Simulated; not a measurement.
Model: Si(111) 1x1 surface, 6 top atoms, 3 bilayers, bottom bilayer H-capped and fixed, every top atom capped by Br; cell 11.5 x 6.6 Å; about 7 Å thick over the host's atoms, 18 atoms held. Method: PBE-D3(BJ) (plane waves to 420 eV, PAW). k mesh 1 x 2 x 1. The slab states were run without spin polarisation. No spin-orbit coupling. Results hold for this slab, coverage and mesh. Barriers come from a climbing-image nudged elastic band between relaxed ends, or a saddle search from its top (force threshold 0.05 eV/Å), without zero-point or thermal terms. The ends were relaxed from one prepared geometry each.

Step: BCl3 swaps its Cl for the surface Br.

Top of the path, atoms near the reaction:

```csv
atom,x (Å),y (Å),z (Å)
Si(17),5.769,3.360,9.712
Si(18),5.783,1.153,8.834
Si(19),3.864,4.461,8.806
Br(31),6.523,2.138,11.933
Si(35),7.666,4.401,8.781
B(a0),5.772,3.655,13.155
Cl(a1),7.066,4.399,14.143
Cl(a2),5.237,4.776,11.648
Cl(a3),4.350,3.110,14.095
```

A partial Hessian moves only the atoms 17, 18, 19, 31, 35, a0, a1, a2; the rest stay at rest.

**Question.** What modes does it give at the top, and is this a first-order saddle within these atoms?

**Answer.** 83i, 63, 94, 115, 160, 168, 178, 196, 208, 226, 253, 323, 336, 348, 358, 366, 380, 383, 390, 429, 475, 505, 641, 789 cm^-1. One clearly imaginary mode, so it is.

**Question.** At the start the same atoms give 10, 35, 39, 65, 66, 107, 170, 195, 200, 205, 347, 358, 359, 361, 374, 379, 381, 383, 427, 457, 481, 496, 879, 919 cm^-1. What is the zero-point correction to the barrier?

**Answer.** Zero-point correction -0.02 eV, half the sum of the real modes at the top less that at the start, which turns the barrier of 2.34 eV into 2.32 eV.
